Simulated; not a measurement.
## FeSi under a change: Si on a Fe site (antisite), symmetric start

The parent structure is an 8-atom supercell of FeSi (space group P2_13, No. 198; a = 4.4035 Å; non-magnetic) at its relaxed geometry.

Modification: one Fe atom is replaced by Si, atoms relaxed at fixed cell.

Method: PBEsol (PAW, no spin-orbit coupling). Γ-centred 8×8×8 mesh, Fermi–Dirac width 0.01 eV.

The pressure increases by 10.0 GPa to 9.9 GPa and the largest displacement of a host atom from its site in the perfect cell is 0.19 Å. The distance from the defect site to the one Si atom that was nearest to it in the perfect cell goes up by 13.9 pm to 239 pm, so that three other Si atoms end up slightly closer.

Other magnetic orders, which the real material may have, were not ruled out. The cell is small, so the values are those of an ordered compound at a high defect concentration; dilute-limit values will differ. The defect started on the symmetric site and kept its symmetry, so it may sit on a saddle. Seeded moments were not kept for Si on a Fe site (antisite) and the base. Spin-polarised in the final run: Si on a Fe site (antisite); the other runs are not. The defect cell is spin-polarised and ends with 0.0 μB.
